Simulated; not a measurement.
Start from InAs in the zinc blende structure (space group F-43m, No. 216; a = 6.109 Å).

Levels (PAW): r2SCAN (500 eV, no SOC); HSE06 (420 eV, without spin-orbit coupling).

Its gap is 0.08 eV with r2SCAN and 0.36 eV with HSE06.

It is then changed as follows: Al takes the place of In on all its sites; the structure is relaxed again.

With r2SCAN the gap becomes 1.82 eV.

**Question.** If the HSE06 correction stayed the same, what would the HSE06 gap be, and what does the HSE06 run give?

**Answer.** A rigid correction of +0.28 eV gives 2.10 eV. The HSE06 run gives 2.09 eV, so the two effects roughly add.

Single points use the geometry relaxed with r2SCAN. HSE06 was sampled on its mesh, a few special points and the semilocal edge points, so its gap is an upper bound. Whether these cells are dynamically stable was not tested. A zero or small gap of InAs can be the functional's error rather than a property of the material.
